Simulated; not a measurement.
Structures of equal composition on the (000-1) surface of 4H silicon carbide (C plane on top): (√3x√3)R30° Au adatom at H3; (√3x√3)R30° Au adatom at T4. The slabs share one bottom face, and each structure is named by its start. These are constructed structures in small cells; real faces may alloy, dewet or reconstruct in larger ones, and not all known structures of the face are among them. Slabs of about 11 Å, Fermi-Dirac smearing of 0.025 eV. Bottom of the slabs: H caps. Relaxed from the named starts with such symmetry as they have, on meshes of like density; energies extrapolated to zero smearing; spin only where a row says so; no spin-orbit coupling, no U. Brackets mark spin-polarised runs, whose order is one that fits the cell. Where a second, spin-polarised start was run, the lower counts.

Calculation: PBE (plane waves to 420 eV, PAW).

Task: Put the candidates in order of energy per 1x1 cell, lowest first, for PBE.

Result: (√3x√3)R30° Au adatom at H3 (0.000 eV, no gap on the mesh), (√3x√3)R30° Au adatom at T4 (0.020 eV, no gap on the mesh)
